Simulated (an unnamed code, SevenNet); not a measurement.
For PbI2 (P6₃mc, No. 186), the machine-learned potential SevenNet-l3i5 (trained on PBE and PBE+U data) gives:

```
Item                              Result
------------------------------  --------
equilibrium lattice constant a   4.679 Å
c axis length                   16.080 Å
```

What does PBE-D3(BJ) (unnamed code, PAW) give for the same quantities?


- lattice constant a: 4.556 Å (shrinks by 2.6 %)
- lattice parameter c: 14.012 Å (drops by 13 %)

Changes are worked out from the printed values.

Unless a cell is named, each level is at its own relaxed cell (SevenNet-l3i5 50.81, PBE-D3(BJ) 41.98 Å³/atom).

Levels without +SOC leave out spin–orbit coupling, which shifts energies and cells of such heavy elements.

Caveats: PbI2 is layered, and SevenNet-l3i5 was trained on data without a dispersion correction, so it leaves a wider gap between the layers; their stacking is the same at both levels. The unnamed code's density-functional and Hartree–Fock values are scalar-relativistic unless marked +SOC, with PAW data made under PBE.
